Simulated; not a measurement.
Base system: NiO in the rock salt structure (space group Fm-3m, No. 225; ferromagnetic).

NiO is modelled in the cubic space group Fm-3m (No. 225), the rock salt structure, Pearson symbol cF8. Cell: a = 4.1172 Å, b = 4.1172 Å, c = 4.1172 Å, α = 90.00°, β = 90.00°, γ = 90.00°. O on 4a is coordinated by 6 Ni at 2.059 Å (octahedral). Ni on 4b is coordinated by 6 O at 2.059 Å (octahedral). (Neighbours: up to the widest gap in distance over summed covalent radii, below 1.35, at either atom; cation-cation and far metal-metal contacts left out.)
(The calculation used a cell of 2 atoms; values per cell refer to that cell.)

All numbers come from PBEsol, PAW, 420 eV (without spin-orbit coupling), earlier PAW set.

Before the change:

The largest site moment is 1.04 μB and the density is 7.11 g/cm³.

Now apply this change: H takes the place of Ni on all its sites; the structure is relaxed again.

Question: What happens to the largest site moment and density?

Answer: The largest site moment shrinks by 0.143 μB to 0.89 μB, and it now sits on O, where before it sat on Ni; the density falls by 4.304 g/cm³, from 7.11 g/cm³ to 2.80 g/cm³.

Stability against distortions was not tested. As relaxed here, HO is a hypothetical phase, not in the database extracts checked. No Hubbard U is applied and the magnetic state is the run's own (NiO ferromagnetic); small cells can't hold the antiferromagnetic order that many such compounds have, so gaps and moments can be off. In its common phase, real NiO is an antiferromagnetic insulator at low temperature.
